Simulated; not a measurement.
Start from VN in the rock salt structure (space group Fm-3m, No. 225; relaxed with 0.1 eV smearing).

```xyz
2
Lattice="0.0000 2.0590 2.0590 2.0590 0.0000 2.0590 2.0590 2.0590 0.0000" Properties=species:S:1:pos:R:3 pbc="T T T"
N      0.0000     0.0000     0.0000
V      2.0590     2.0590     2.0590
```

Cartesian axes are those of the cell as printed.

Computed with plane-wave PAW DFT at the PBE level (unnamed code 420 eV), no spin-orbit coupling.

Before the change:

* **Band gap**: zero

The change: tensor shear ε_xy = +0.93 % (engineering shear γ = 0.0186), atoms relaxed at fixed cell.

**Question.** Estimate the effect on the energy relative to the base and band gap.

**Answer.** The energy increases by 1.2 meV/atom; the band gap remains zero.

The cells carry an imposed strain or load. Stability against distortions was not tested. Seeded moments were not kept for the base. The final runs are not spin-polarised.
